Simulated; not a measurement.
**(Si)15/(AlP)1 zinc blende (110) superlattice on Si**

A (110) superlattice of 15 layers of Si and 1 of AlP (both in the zinc blende type), in-plane lattice that of Si; the cell holds Si30Al1P1.

Calculation: PBE (plane waves to 420 eV, PAW). No spin–orbit coupling; PBE gaps are too small against experiment. Its k-point mesh 6×5×1, Fermi–Dirac width 0.01 eV.

| Quantity | Result |
|---|---|
| period | 30.99 Å |
| in-plane lattice vector | 3.869 Å |
| strain of bulk AlP held on this lattice, in plane and along the normal | -0.66 and -0.74 %, then +0.45 % |
| PBE gap of the superlattice over the mesh and listed points off it | 0.63 eV |

```
CELL_PARAMETERS angstrom
      3.86904     0.00000     0.00000
      0.00000     5.46735     0.00000
      0.00000     0.00000    30.98905
ATOMIC_POSITIONS crystal
  Si 0.00000 0.00780 0.00023
  Si 0.50000 0.25565 0.00083
  Si 0.50000 0.49609 0.06368
  Si 0.00000 0.74534 0.06168
  Si 0.00000 0.99746 0.12438
  Si 0.50000 0.24725 0.12577
  Si 0.50000 0.49721 0.18792
  Si 0.00000 0.74711 0.18706
  Si 0.00000 0.99727 0.24965
  Si 0.50000 0.24720 0.25017
  Si 0.50000 0.49726 0.31247
  Si 0.00000 0.74720 0.31218
  Si 0.00000 0.99725 0.37468
  Si 0.50000 0.24719 0.37481
  Si 0.50000 0.49726 0.43716
  Si 0.00000 0.74720 0.43716
  Si 0.00000 0.99725 0.49964
  Si 0.50000 0.24719 0.49951
  Si 0.50000 0.49726 0.56185
  Si 0.00000 0.74720 0.56214
  Si 0.00000 0.99727 0.62467
  Si 0.50000 0.24720 0.62415
  Si 0.50000 0.49721 0.68640
  Si 0.00000 0.74711 0.68726
  Si 0.00000 0.99746 0.74994
  Si 0.50000 0.24725 0.74855
  Si 0.50000 0.49609 0.81064
  Si 0.00000 0.74534 0.81264
  Si 0.00000 0.00780 0.87409
  Si 0.50000 0.25565 0.87350
  Al 0.50000 0.52092 0.93716
  P  0.00000 0.78004 0.93716
```
